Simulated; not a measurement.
Defect migration in zinc-blende AlP: Si-vacancy pair (Si on one host Al site, one Al site vacant), charge state -2. The step: one Al atom jumps into the vacancy from a nearby Al site (Si-vacancy distance between ideal sites 3.90 Å throughout); the atom moves 3.64 Å along (-0.47, 0.00, 0.47) of the unit cell; the moving atom starts with neighbours P at 2.32, P at 2.41, P at 2.42, P at 2.47 Å and ends with P at 2.32, P at 2.41, P at 2.42, P at 2.47 Å. DFT values are from the program (plane-wave PAW, 420 eV unless said) in a cell of 64 host sites, spin-restricted, static, with no finite-size correction. The charge state is imposed; whether it is stable for some Fermi level was not computed. Forms of the defect that were not tried may lie lower. For the PBE band: the saddle point's order was not checked.

| Level | Forward barrier (eV) | Cost of the band or of the saddle's single point |
|---|---|---|
| CHGNet universal potential (has no charge state), its own band | 0.69 | - |
| PBE, a 2×2×2 k-point mesh shifted by half a step, band relaxed | 1.52 | roughly 40 core-minutes |
| PBE, a 3×3×3 k-point mesh shifted by half a step, same geometries | 1.52 | about 6 core-minutes (a rough figure) |
| r2SCAN at 500 eV, a 2×2×2 k-point mesh shifted by half a step, same geometries | ___ | around 5 core-minutes (rough) |

Fill in the missing entries.


- r2SCAN at 500 eV, a 2×2×2 k-point mesh shifted by half a step, same geometries, Forward barrier (eV): 1.67

The program is a code for electronic structure.
